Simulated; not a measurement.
F on the 1x1 (100) surface of rock-salt TiC (cut with top plane C + Ti), one in a 1x1 cell, energies for each (9.4 Å²). Energies are against ½ F2(g), without zero-point or thermal terms; each row is named by its start.

Computed with PBE (plane waves to 420 eV, PAW).

Slab: 9 atoms, 6.6 Å thick at the start under the adsorbate (thin: gaps and levels are the slab's own); k 10x10x1, smearing 0.1 eV, dipole-corrected; 4 atoms held, the rest relaxed; each run with such symmetry as its start has; no spin, no spin-orbit, no U, no dispersion correction.

A negative adsorption energy means that the adsorbate is more stable on the surface than in its reference. Heights count from the host atoms within 0.3 Å of the top one.

```
starting site             E_ads (eV)  height (Å)  nearest host atom (Å)  bonded to  Δ work function (eV)  lateral drift (Å)
------------------------  ----------  ----------  ---------------------  ---------  --------------------  -----------------
top C                          -1.38        1.50                 C 1.50          C                  1.32                0.0
top Ti                         -2.40        1.90                Ti 1.76         Ti                  4.28                0.0
hollow C-C-Ti-Ti               -1.96        1.50                Ti 2.14       2 Ti                  3.01                0.0
bridge C-Ti (span 2.2 Å)       -2.40        1.90                Ti 1.76         Ti                  4.29                1.1
```
